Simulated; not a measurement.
A 64-atom cell of Mo on the C site in diamond, charge 0, off equilibrium (a step of a relaxation). The numbers are results of PBE, PAW (plane waves to 420 eV), not measurements. 2×2×2 shifted k-points, spin-polarised from a moment of 2 μB. The relaxation began from the geometry relaxed at the charge before, with small random moves.

```
64
Lattice="7.143 0.000 0.000 0.000 7.143 0.000 0.000 0.000 7.143" Properties=species:S:1:pos:R:3 pbc="T T T"
Mo     0.018    -0.008    -0.028
C      0.018     1.787     1.838
C      1.083     1.043     1.071
C      0.878     2.690     2.684
C      1.800    -0.003     1.845
C      1.848     1.789     0.025
C      2.728     0.879     2.680
C      2.713     2.724     0.892
C      0.014    -0.033     3.601
C     -0.039     1.839     5.310
C      0.918     0.892     4.421
C      0.903     2.648     6.236
C      1.857    -0.048     5.304
C      1.798     1.784     3.587
C      2.705     0.848     6.251
C      2.689     2.672     4.471
C      0.017     3.590     0.026
C      0.000     5.326     1.817
C      0.867     4.471     0.913
C      0.876     6.214     2.699
C      1.789     3.572     1.793
C      1.805     5.355     0.003
C      2.687     4.458     2.678
C      2.682     6.217     0.881
C      0.001     3.560     3.576
C      0.018     5.337     5.325
C      0.907     4.442     4.473
C      1.098     6.062     6.051
C      1.798     3.557     5.362
C      1.796     5.345     3.567
C      2.695     4.416     6.281
C      2.686     6.223     4.424
C      3.570     0.007     0.037
C      3.580     1.784     1.796
C      4.484     0.903     0.881
C      4.471     2.671     2.687
C      5.343    -0.031     1.822
C      5.332     1.772    -0.015
C      6.275     0.863     2.712
C      6.235     2.678     0.874
C      3.579    -0.013     3.575
C      3.569     1.778     5.363
C      4.460     0.855     4.446
C      4.452     2.723     6.240
C      5.300     0.024     5.284
C      5.354     1.780     3.574
C      6.081     1.016     6.053
C      6.250     2.701     4.405
C      3.574     3.559     0.006
C      3.573     5.342     1.794
C      4.476     4.460     0.913
C      4.444     6.278     2.718
C      5.359     3.562     1.796
C      5.360     5.319     0.039
C      6.264     4.454     2.736
C      6.083     6.077     1.066
C      3.575     3.561     3.581
C      3.588     5.349     5.356
C      4.467     4.461     4.471
C      4.490     6.223     6.250
C      5.355     3.570     5.358
C      5.351     5.340     3.582
C      6.259     4.463     6.220
C      6.263     6.224     4.484
```

Task: Which atoms (counted from 1) feel the largest forces, and how much energy is released by the end of this relaxation?

Result: 
```json
[
 {"atom": "C45", "Fx": "1.26", "Fy": "-1.82", "Fz": "1.59", "size (eV/Å)": "2.72"},
 {"atom": "C22", "Fx": "0.78", "Fy": "-2.22", "Fz": "-0.80", "size (eV/Å)": "2.48"},
 {"atom": "C43", "Fx": "-1.47", "Fy": "1.64", "Fz": "-0.72", "size (eV/Å)": "2.32"},
 {"atom": "C38", "Fx": "-0.18", "Fy": "2.03", "Fz": "-1.00", "size (eV/Å)": "2.27"},
 {"atom": "C47", "Fx": "-0.68", "Fy": "1.99", "Fz": "-0.37", "size (eV/Å)": "2.14"},
 {"atom": "C17", "Fx": "-0.70", "Fy": "-1.27", "Fz": "-1.55", "size (eV/Å)": "2.12"}
]
```
Relaxation lowers the energy by 1.15 eV.
